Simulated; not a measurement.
# P: Os on a P site (arrangement B)

The reference is a 16-atom supercell of P in the black-P type structure (space group Cmce, No. 64; a = 3.302 Å, b = 10.691 Å, c = 4.467 Å; layered, stacked along the Cartesian y axis) at its relaxed geometry.

It is then changed as follows: one P atom is replaced by Os, atoms relaxed at fixed cell, starting from a slightly rattled geometry.

Level of theory: r2SCAN+rVV10/PAW, without spin-orbit coupling, earlier PAW set. Settings: 4×4×4 k-points, 0.05 eV Fermi–Dirac smearing.

The pressure goes from zero to -2.1 GPa and the largest displacement of a host atom from its site in the perfect cell comes out as 0.38 Å. The shift of the substituted atom off its lattice site is 0.58 Å.

Final structure:

```
OsP15
1.0
    1.65109    -5.34545    -4.46660
    4.95327     5.34545     0.00000
    1.65109    -5.34545     4.46660
Os P
1 15
Direct
  0.79974   0.30735   0.27344
  0.24401   0.29516   0.86578
  0.99828   0.82544   0.61407
  0.48251   0.77772   0.09332
  0.97577   0.20208   0.41396
  0.50229   0.20135   0.89582
  0.23993   0.72273   0.66583
  0.72952   0.67696   0.14568
  0.96253   0.05637   0.93567
  0.50184   0.06785   0.35026
  0.19758   0.52386   0.16500
  0.73497   0.53796   0.58450
  0.78017   0.45249   0.84355
  0.28361   0.44890   0.40227
  0.03186   0.93211   0.14441
  0.52998   0.95599   0.60015
```

In so small a cell the defect repeats every few ångströms: this is an ordered compound, not a dilute defect. A case with no gap was solved on a k-mesh chosen for an insulator, which is coarse for it. All final runs are without spin polarisation. Gaps under 0.05 eV, about the width of the smearing, are given as zero. The defect cell is not spin-polarised.
